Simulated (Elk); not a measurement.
A self-consistent single point of CdAu (Pmma, 4 atoms in the cell) with Elk.

Computed with PBEsol, all-electron FP-LAPW, Elk's shipped species files, LAPW+lo basis run with Elk.

```
CdAu
1.0
    4.76450     0.00000     0.00000
    0.00000     3.15400     0.00000
    0.00000     0.00000     4.86440
Cd Au
2 2
Direct
  0.25000   0.00000   0.31200
  0.75000   0.00000   0.68800
  0.25000   0.50000   0.81200
  0.75000   0.50000   0.18800
```

Reference input (self-consistent single point, DFT, PBEsol, all-electron FP-LAPW, Elk's shipped species files, LAPW+lo basis): xctype = 22; rgkmax = 8; stype = 0; swidth = 0.00367493 Ha; ngridk = 3 5 3; gmaxvr = 16 1/bohr; nxoapwlo = 1; rmtscf = 0.95. This run's input differs from it in these lines:

```diff
@@ -7,3 +7,3 @@
 rgkmax
-  8.0
+  10.58
```

Output, abridged:

```
│ Self-consistent loop started │
│ Loop number : 1 │
 total energy                :     -837981.037111
│ Loop number : 2 │
 total energy                :     -38816.4489027
RMS change in Kohn-Sham potential (target) :    37.36675232     (  0.1000000000E-05)
Absolute change in total energy (target)   :    799164.5882     (  0.1000000000E-03)
│ Loop number : 3 │
 total energy                :     -38069.6258622
RMS change in Kohn-Sham potential (target) :    35.64663647     (  0.1000000000E-05)
Absolute change in total energy (target)   :    200537.9701     (  0.1000000000E-03)
│ Loop number : 4 │
   [... lines left out ...]
Absolute change in total energy (target)   :    29257.95815     (  0.1000000000E-03)
│ Loop number : 60 │
 total energy                :     -34319.4056003
RMS change in Kohn-Sham potential (target) :    42.57089968     (  0.1000000000E-05)
Absolute change in total energy (target)   :    27187.90011     (  0.1000000000E-03)
│ Loop number : 61 │
 total energy                :     -836948.588672
RMS change in Kohn-Sham potential (target) :    2472.874825     (  0.1000000000E-05)
Absolute change in total energy (target)   :    809426.1581     (  0.1000000000E-03)
│ Loop number : 62 │
```

The program stopped with an error after iteration 61: the diagonalisation failed because the overlap matrix was not positive definite. The reference input, with rgkmax = 8, converged in 17 iterations.

The starting cell comes from a database of published, mostly measured structures (it also holds non-ambient and calculated ones), without a prior relaxation at this level. Values depend on the basis (sphere radii, cutoffs, local orbitals), which need not be converged. Here the larger rgkmax makes the basis numerically close to linearly dependent, and the energies are meaningless from the first iteration on.

The run never converged, so none of its total energies is a result for CdAu.

Cost on one core of a shared machine: roughly 8 min.
